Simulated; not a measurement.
Take CsSnI₃ in the cubic perovskite structure (space group Pm-3m, No. 221) as the base.

```yaml
crystal:
  lattice:
    - [6.27131, 0.00000, 0.00000]
    - [0.00000, 6.27131, 0.00000]
    - [0.00000, 0.00000, 6.27131]
  atoms:
    - { symbol: Cs, position: [0.00000, 0.00000, 0.00000] }
    - { symbol: Sn, position: [0.50000, 0.50000, 0.50000] }
    - { symbol: I, position: [0.50000, 0.00000, 0.50000] }
    - { symbol: I, position: [0.00000, 0.50000, 0.50000] }
    - { symbol: I, position: [0.50000, 0.50000, 0.00000] }
```

Cartesian axes are those of the cell as printed.

The values are results of PBE, scalar-relativistic without spin-orbit coupling, not measurements.

Strains are applied to the cell and any free atomic positions relax; under biaxial strain the out-of-plane vector relaxes too.

One change was made to it. Results:

The valley order (the lowest conduction-band minima on the path, energy above the VBM, named in the base's zone) goes from R along ⟨111⟩ 0.45 eV to R along [111] 0.50 eV; M along [110] 0.94 eV; the volume per atom grows by 1.055 Å³ to 50.38 Å³; the pressure (mean of the normal stresses, compression positive) falls by 0.32 GPa (0.11 GPa → -0.21 GPa).

### Question
Which change produced these results?
A) biaxial strain +1.00 %, plane normal [111], relaxed out of plane
B) biaxial strain +2.00 %, plane normal [111], relaxed out of plane
C) biaxial strain +1.50 %, plane normal [111], relaxed out of plane

### Answer
B, biaxial strain +2.00 %, plane normal [111], relaxed out of plane. For comparison, the valley order in the other runs: biaxial strain +1.00 %, plane normal [111], relaxed out of plane gives R along [111] 0.49 eV; M along [110] 0.92 eV; biaxial strain +1.50 %, plane normal [111], relaxed out of plane gives R along [111] 0.49 eV; M along [110] 0.93 eV.

With I present, leaving out spin-orbit coupling can change the band edges. The levels and masses belong to the bands next to the band gap. Whether these cells are dynamically stable was not tested. Many cubic perovskites are stable only at high temperature; tilts and polar distortions were not tested.
